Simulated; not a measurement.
**WC: response to strain**

Take WC (space group P-6m2, No. 187; a = 2.899 Å, c = 2.827 Å; relaxed with 0.1 eV smearing) as the base. Axes: x lies along a and z along c of the hexagonal cell.

Strains are applied to the cell and any free atomic positions relax.

Level of theory: PBEsol, without spin-orbit coupling.

Candidates:
(a) tensor shear ε_xz = +0.57 %
(b) tensor shear ε_xz = +0.86 %
(c) tensor shear ε_xz = +1.14 %

Notes on the quantities. energy relative to the base: free energy F.

### Question
How does the energy relative to the base grow with the shear over these three strains: in proportion to it, or as its square? Estimate the energies in meV/atom.

### Answer
About as the square of the shear, as expected for small strains about a relaxed cell: (a) tensor shear ε_xz = +0.57 % (+1.3 meV/atom), (b) tensor shear ε_xz = +0.86 % (+3.0 meV/atom), (c) tensor shear ε_xz = +1.14 % (+5.3 meV/atom)

No phonon test of stability was made. The final runs are not spin-polarised.
